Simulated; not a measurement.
# SiH3 on the (0001) surface of wurtzite GaN (2x2 N adatom at H3; a constructed slab, bottom: 3 H on 4 bottom sites), one in a cell of 36 Å², started at the site 'over Ga at depth 1.1 Å'

Host crystal: wurtzite GaN, with a band gap (PBE, scalar-relativistic without spin-orbit coupling).

Level of theory: PBE (plane waves to 420 eV, PAW).

Slab: 48 atoms, 13.4 Å thick at the start with caps and adatoms under the adsorbate (thin: gaps and levels are the slab's own); k 4x4x1, smearing 0.01 eV, dipole-corrected; 23 atoms held, the rest relaxed; no symmetry held; spin-polarised, no spin-orbit, no U, no dispersion correction. The slab shows no gap over 0.04 eV on its mesh. The starting moment vanished. At the end it is bonded to N. In PBE it is, or lies within 0.03 eV of, the lowest of the starts that converged.

```json
{
 "adsorption energy against SiH4(g) − ½ H2(g)": "-1.75 eV",
 "change_of_the_step_from_the_bottom_to_the_top_vacuum_level_against_the_clean_slab": "-1.19 eV",
 "energy_released_by_relaxation": "3.20 eV",
 "height of the binding atom over the mean of the host atoms within 0.3 Å of the top one": "175.1 pm",
 "nearest_host_atoms_of_the_binding_atom": "N at 1.75 Å, Ga at 3.43 Å, Ga at 3.44 Å",
 "largest_move_of_a_host_atom": "0.28 Å",
 "caution": "the clean host was not checked against rearrangement in a larger or rattled cell",
 "note": "in the relaxation the adsorbate left its starting site by 1.7 Å"
}
```

A negative adsorption energy means that the adsorbate is more stable on the surface than in its reference.
